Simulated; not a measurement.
K₂PtCl₆ (Fm-3m, No. 225, 9 atoms in the cell; start COD 2105524)

Level of theory: PBEsol (plane waves, PAW).

Numerical settings: plane-wave cutoff 520 eV, 6×6×6 k mesh, Fermi–Dirac smearing 0.01 eV, scalar-relativistic PAW data made under PBE.

Cell (relaxed at this level):

Space group Fm-3m (No. 225); a = b = c = 9.7256 Å, α = β = γ = 90.00°

| atom | site | symmetry | x | y | z |
|---|---|---|---|---|---|
| Pt | 4a | m-3m | 0.0000 | 0.0000 | 0.0000 |
| K | 8c | -43m | 0.2500 | 0.2500 | 0.2500 |
| Cl | 24e | 4m.m | 0.0000 | 0.0000 | 0.2383 |
(The calculation used a cell of 9 atoms; values per cell refer to that cell.)

```yaml
band_gap: 1.69 eV
"Γ–Γ gap": 2.99 eV
```

Note: the relaxation could not lower the start's symmetry, so a distorted cell can lie lower.

Spin–orbit coupling is not included.

Static lattice: no zero-point or thermal effects.

It cost very roughly 40 core-seconds of CPU time.
